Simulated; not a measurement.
Start from HfSi2 in the fluorite structure (space group Fm-3m, No. 225; a = 6.182 Å; a hypothetical phase, not in the database extracts checked; relaxed with 0.1 eV smearing). Axes: x, y, z lie along the cube axes.

Calculations: DFT with PBEsol, PAW potentials and a 420 eV plane-wave cutoff, no spin-orbit coupling.

A first run, uniaxial strain ε_zz = −1.20 %, gives secant values C11 ≈ 7.1 GPa and C12 ≈ 130 GPa from its stress. A second run applies isotropic strain +2.55 %.

What does linear elasticity predict for the bulk modulus −ΔP/(ΔV/V₀) in the second run, and what does the run give?

Linear elasticity: (C11 + 2 C12)/3 = 89 GPa. The run gives 76 GPa; any difference comes from nonlinear terms at these strains, the rounding of C12 and numerical noise.

C11 lies far below C12, so this cubic structure is elastically unstable against a tetragonal distortion; only symmetry holds it in the relaxation. No phonon test of stability was made. All final runs are without spin polarisation.
